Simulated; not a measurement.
Given:

```yaml
crystal:
  lattice:
    - [0.00000, 2.85601, 2.88457]
    - [2.85601, 0.00000, 2.88457]
    - [2.85601, 2.85601, 0.00000]
  atoms:
    - { symbol: Ca, position: [0.00000, 0.00000, 0.00000] }
    - { symbol: S, position: [0.50000, 0.50000, 0.50000] }
```

No spin polarisation.

Method: Kohn–Sham DFT with the PBE functional, run with PAW and 420 eV plane waves, scalar-relativistic without spin-orbit coupling. Settings: 10×10×10 k-points, 0.05 eV Fermi–Dirac smearing.

Problem. Predict the smallest direct gap.

Solution. 3.18 eV.

Problem. Predict the band gap.

Solution. 2.40 eV.

Problem. What stress (xx, yy, zz, yz, xz, xy; compression positive) does the calculation give?

Solution. (-0.24, -0.24, -1.16, 0.00, 0.00, 0.00) GPa.

The cells carry an imposed strain or load. Whether these cells are dynamically stable was not tested. The cell was made from CaS in the rock salt structure (space group Fm-3m, No. 225) by this change: uniaxial strain ε_zz = +1.00 %.
